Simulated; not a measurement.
A run: HfS3 with a change (uniaxial strain ε_xx = −1.50 %); PBE-D3(BJ) (plane waves to 420 eV, PAW, no spin-orbit coupling).

Input:

Input:
```yaml
crystal:
  lattice:
    - [4.9777741524, 0, 0]
    - [0, 3.5799344672, 0]
    - [-1.0867853101, 0, 8.8321720838]
  atoms:
    - { symbol: Hf, position: [0.2839403118, 0.75, 0.6564258089] }
    - { symbol: Hf, position: [0.7160596882, 0.25, 0.3435741911] }
    - { symbol: S, position: [0.8813708052, 0.75, 0.1659947284] }
    - { symbol: S, position: [0.1186291948, 0.25, 0.8340052716] }
    - { symbol: S, position: [0.2378483959, 0.25, 0.4454270049] }
    - { symbol: S, position: [0.7621516041, 0.75, 0.5545729951] }
    - { symbol: S, position: [0.5324606867, 0.25, 0.8298718108] }
    - { symbol: S, position: [0.4675393133, 0.75, 0.1701281892] }
basis: { ecutwfc: 420, ecutrho_ratio: 4, xc_grid: 2, fft_grid_basis: typed }
kpoints: { mp_grid: { grid: [7, 9, 4] } }
hamiltonian:
  xc: pbe
  dispersion: d3bj
  pseudopotentials: { kind: paw }
scf: { occupations: { method: fermi_dirac, width: 0.05 }, convergence: { dr2_threshold: 0.0000000008 } }
relax: { f_tol: 0.005, max_steps: 50 }
output: { forces: true, stress: true }
checkpoint: { write: state.ck, write_every: 1000 }
```

Output (explanatory and most iteration lines left out):

```
Relaxation: its limit of steps is 50 (relax.max_steps)
Pseudopotential: Hf, paw, valence charge 26
Pseudopotential: S, paw, valence charge 6
Crystal: 8 atoms, lattice volume = 157.390 Å³
Basis set: ecut = 420 eV, 3055 PW (Γ), exchange–correlation on 72×48×120 points (8 copies of the dense FFT grid, shifted against one another)
Bands: 53, of which v1, the nominal top of the filled ones, is band 44 counted from 1 (43 counted from 0)
Symmetry: 4 space group operations
Space group: P21/m (ITA 11), of the structure as read, at distance tolerance 5.4e-5 Å
k-points: 75 of 252
Functional: x = pbe(κ = 0.804, μ = 0.2195149727645171), c = pbe(β = 0.06672455060314922)
SCF iter   1: F=—  HF=-36867.276081 eV  |F-HF|=—  |Δ(HF+E_count)|=         —  Δρ=3.75e-3  dr2=4.12e-2  ethr=1.77e-3  ⟨swp⟩=6.1  Hψ=15047  notcnv=0  defer=10
SCF iter   2: F=—  HF=-36867.272186 eV  |F-HF|=—  |Δ(HF+E_count)|=   3.89e-3  Δρ=2.02e-3  dr2=7.81e-3  ethr=4.68e-5  ⟨swp⟩=2.1  Hψ=6296  notcnv=0  defer=197
SCF 1 converged in 10 iterations: F = -36867.274432 eV  dr2 = 8.26e-11
relax step   1: F+E_penalty+E_count = -36867.27443224 eV  Δ(F+E_penalty+E_count) = +0.000e0 eV  max|allowed force component| = 4.835e-1 eV/Å  Δτ_max = 0.0000 Å  (10 SCF iters, accepted)
Crystal: 8 atoms, lattice volume = 157.390 Å³
SCF iter   1: F=—  HF=-36867.282431 eV  |F-HF|=—  |Δ(HF+E_count)|=         —  Δρ=5.94e-3  dr2=4.54e-2  ethr=5.26e-5  ⟨swp⟩=2.1  Hψ=13362  notcnv=0  defer=191
SCF iter   2: F=—  HF=-36867.273562 eV  |F-HF|=—  |Δ(HF+E_count)|=   8.87e-3  Δρ=2.90e-3  dr2=8.30e-3  ethr=5.16e-5  ⟨swp⟩=2.8  Hψ=7019  notcnv=0  defer=191
SCF 2 converged in 9 iterations: F = -36867.272012 eV  dr2 = 4.99e-10
relax step   2: F+E_penalty+E_count = -36867.27201212 eV  Δ(F+E_penalty+E_count) = +2.420e-3 eV  max|allowed force component| = 1.592e-1 eV/Å  Δτ_max = 0.0523 Å  (9 SCF iters, rejected (line search))
Crystal: 8 atoms, lattice volume = 157.390 Å³
SCF iter   1: F=—  HF=-36867.296755 eV  |F-HF|=—  |Δ(HF+E_count)|=         —  Δρ=4.40e-3  dr2=2.36e-2  ethr=3.25e-4  ⟨swp⟩=3.5  Hψ=8887  notcnv=0  defer=193
SCF iter   2: F=—  HF=-36867.292023 eV  |F-HF|=—  |Δ(HF+E_count)|=   4.73e-3  Δρ=2.16e-3  dr2=4.60e-3  ethr=2.68e-5  ⟨swp⟩=2.7  Hψ=7124  notcnv=0  defer=192
SCF 3 converged in 9 iterations: F = -36867.291303 eV  dr2 = 2.84e-10
relax step   3: F+E_penalty+E_count = -36867.29130254 eV  Δ(F+E_penalty+E_count) = -1.687e-2 eV  max|allowed force component| = 4.686e-2 eV/Å  Δτ_max = 0.0201 Å  (9 SCF iters, accepted)
Crystal: 8 atoms, lattice volume = 157.390 Å³
SCF iter   1: F=—  HF=-36867.291467 eV  |F-HF|=—  |Δ(HF+E_count)|=         —  Δρ=6.07e-4  dr2=4.09e-4  ethr=5.61e-6  ⟨swp⟩=2.0  Hψ=8359  notcnv=0  defer=193
SCF iter   2: F=—  HF=-36867.291387 eV  |F-HF|=—  |Δ(HF+E_count)|=   7.96e-5  Δρ=3.09e-4  dr2=9.44e-5  ethr=4.65e-7  ⟨swp⟩=2.2  Hψ=6871  notcnv=0  defer=193
SCF 4 converged in 8 iterations: F = -36867.291510 eV  dr2 = 1.00e-10
relax step   4: F+E_penalty+E_count = -36867.29151021 eV  Δ(F+E_penalty+E_count) = -2.077e-4 eV  max|allowed force component| = 1.165e-2 eV/Å  Δτ_max = 0.0091 Å  (8 SCF iters, accepted)
Crystal: 8 atoms, lattice volume = 157.390 Å³
SCF iter   1: F=—  HF=-36867.291444 eV  |F-HF|=—  |Δ(HF+E_count)|=         —  Δρ=2.36e-4  dr2=6.96e-5  ethr=5.67e-7  ⟨swp⟩=2.0  Hψ=7877  notcnv=0  defer=193
SCF iter   2: F=—  HF=-36867.291575 eV  |F-HF|=—  |Δ(HF+E_count)|=   1.31e-4  Δρ=1.15e-4  dr2=1.36e-5  ethr=7.91e-8  ⟨swp⟩=2.0  Hψ=7628  notcnv=0  defer=193
SCF 5 converged in 7 iterations: F = -36867.291570 eV  dr2 = 2.11e-10
relax step   5: F+E_penalty+E_count = -36867.29156984 eV  Δ(F+E_penalty+E_count) = -5.963e-5 eV  max|allowed force component| = 5.504e-4 eV/Å  Δτ_max = 0.0024 Å  (7 SCF iters, accepted)
SCF converged after 7 iterations
Free energy (F): -36867.291570 eV
Internal energy: -36867.291567 eV  (E = F + TS)
E sigma→0 (E₀):  -36867.291569 eV
Entropy (-TS):   -0.000002 eV (-0.000 meV/atom)
Fermi energy:    10.325153 eV
  E_disp       = -2.874735  (pairwise vdW)
--- Forces (eV/Å), atoms counted from 1 ---
  atom   1  Hf    -0.00024816     0.00000000     0.00055038
  atom   2  Hf     0.00024816    -0.00000000    -0.00055038
  atom   3  S     -0.00006607     0.00000000     0.00043506
  atom   4  S      0.00006607    -0.00000000    -0.00043506
  atom   5  S     -0.00017913    -0.00000000    -0.00014344
  atom   6  S      0.00017913     0.00000000     0.00014344
  atom   7  S     -0.00004697     0.00000000    -0.00030674
  atom   8  S      0.00004697    -0.00000000     0.00030674
--- Stress (GPa, compression-positive) ---
        1.915784      -0.000000      -0.012662
       -0.000000       0.344754       0.000000
       -0.012662       0.000000       0.167861
  P = ⅓ Tr σ = 0.8095 GPa (8.095 kbar)
--- Relaxed structure (5 steps of the walk, 4 accepted, 0 SCFs on fresh bases) ---
  atoms:
    - { symbol: Hf, position: [0.28437136125246615, 0.75, 0.6579590961030862] }
    - { symbol: Hf, position: [0.7156286387475338, 0.25000000000000006, 0.3420409038969136] }
    - { symbol: S, position: [0.8835116916944865, 0.75, 0.16435758531314174] }
    - { symbol: S, position: [0.11648830830551343, 0.25000000000000006, 0.8356424146868583] }
    - { symbol: S, position: [0.23806362550892485, 0.25000000000000006, 0.44655872911548017] }
    - { symbol: S, position: [0.7619363744910752, 0.75, 0.5534412708845197] }
    - { symbol: S, position: [0.5365527116057012, 0.25000000000000006, 0.830787456014623] }
    - { symbol: S, position: [0.46344728839429894, 0.75, 0.16921254398537702] }
```

With Hf present, leaving out spin-orbit coupling can change the band edges. Stability against distortions was not tested. The cell was made from HfS₃ (space group P2_1/m, No. 11; a cell from a computed database, its experimental status unchecked; layered, stacked along the Cartesian z axis) by this change: uniaxial strain ε_xx = −1.50 %.
